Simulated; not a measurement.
Functionals compared on the (11-21) surface of WC-type WN in its 1x1 cell (cut with top plane W, bottom plane W), outermost plane spacing 0.64 Å in the ideal cut (one of several cuts of this face), with 1 W a cell over the bulk's ratio, in the program (plane waves, PAW). The structure was relaxed with PBE; the other rows are single points on it. Cutoff 420 eV.

Slab: 17 atoms, N8W9, 10.3 Å thick at the start (thin: gaps and levels are the slab's own); k 10x10x1, smearing 0.1 eV, dipole-corrected; all atoms relaxed; symmetry of the start imposed; no spin, no spin-orbit, no U. These notes are the PBE run's.

| functional | work function of the top face (eV) | rough cost of the single point |
|---|---|---|
| PBE | 3.87 | – |
| LDA | 4.16 | roughly 3 core-minutes |
| PBEsol | 3.94 | about 4 core-minutes (a rough figure) |
| RPBE | ? | roughly 2.9 core-minutes |

Task: Fill in the missing entries.

Result: 
- RPBE, work function of the top face (eV): 3.71

The program is a code for electronic structure.
